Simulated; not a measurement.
## W on a Au site (middle of the slab) in a 3x3 cell of the 1x1 (111) surface of fcc Au (the real clean face reconstructs)

All values below come from PBE (plane waves to 420 eV, PAW).

Model: 36-atom slab, 7.2 Å thick at the start (thin: gaps and levels are the slab's own), 4x4x1 mesh, Fermi-Dirac 0.1 eV, dipole correction, 9 atoms held, the rest relaxed; held to the start's symmetry, so lower structures may exist; no spin, no spin-orbit, no U.

```yaml
formation energy against fcc Au, bcc W: 2.25 eV
work_function_of_the_top_face: 5.11 eV
change_of_the_work_function: -0.012 eV
change_of_the_step_from_the_bottom_to_the_top_vacuum_level_against_the_clean_slab: 0.026 eV
energy_released_by_relaxation: 0.15 eV
largest_move_of_an_atom (the W atom): 0.12 Å
```
